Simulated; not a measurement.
Substrate model: C(100) 2x1 dimer surface, 2 rows of 3 dimers, 6 layers, bottom layer H-capped and fixed, every top atom capped by H; cell 10.1 x 7.5 Å; H removed to leave two bare dimers; about 4 Å thick over the host's atoms, 24 atoms held. Computed with PBE-D3(BJ) (plane waves to 420 eV, PAW). Sampling: 1x2x1 k points. The slab states were run without spin polarisation. Results hold for this slab, coverage and mesh. Electronic energies at 0 K: ends relaxed, saddle points by climbing-image NEB or a search from the band's top, no zero-point energy. The ends were relaxed from one prepared geometry each.

The reaction: H2 dissociates at its H-H bond, H on C and H on C (intradimer).

Top of the path, atoms near the reaction:

```
atom   x (Å)  y (Å)  z (Å)
-----  -----  -----  -----
C(5)   4.397  1.886  4.684
C(21)  4.399  4.401  4.675
H(30)  3.135  3.144  7.380
C(48)  6.215  0.625  6.272
C(49)  7.618  0.626  6.219
C(50)  5.736  1.883  5.558
C(51)  8.102  1.903  5.570
C(52)  6.928  1.900  4.570
C(53)  9.434  1.888  4.688
C(62)  6.203  3.153  6.243
C(63)  7.736  3.155  6.383
C(64)  5.737  4.416  5.541
C(65)  8.097  4.401  5.552
C(66)  6.931  4.410  4.584
C(67)  9.431  4.401  4.680
C(68)  6.923  3.152  3.767
C(76)  6.108  5.652  6.373
C(77)  7.746  5.655  6.368
H(90)  8.170  5.639  7.379
H(91)  5.681  5.646  7.385
H(a0)  5.380  3.165  7.542
H(a1)  6.308  3.142  7.583
```

A partial Hessian moves only the atoms 50, 51, 62, 63, 64, 65, a0, a1; the rest stay at rest.

### Question
What modes does it give at the top, and is this a first-order saddle within these atoms?

### Answer
1479i, 439, 530, 552, 582, 667, 689, 778, 825, 834, 878, 906, 926, 973, 982, 1004, 1024, 1034, 1044, 1085, 1140, 1219, 1457, 2200 cm^-1. One clearly imaginary mode, so it is.

### Question
At the start the same atoms give 25, 110, 139, 250, 296, 492, 582, 617, 641, 790, 836, 838, 915, 931, 936, 987, 1030, 1032, 1045, 1092, 1166, 1245, 1336, 4253 cm^-1. What is the zero-point correction to the barrier?

### Answer
Zero-point correction 0.01 eV, half the sum of the real modes at the top less that at the start, which turns the barrier of 1.47 eV into 1.48 eV.
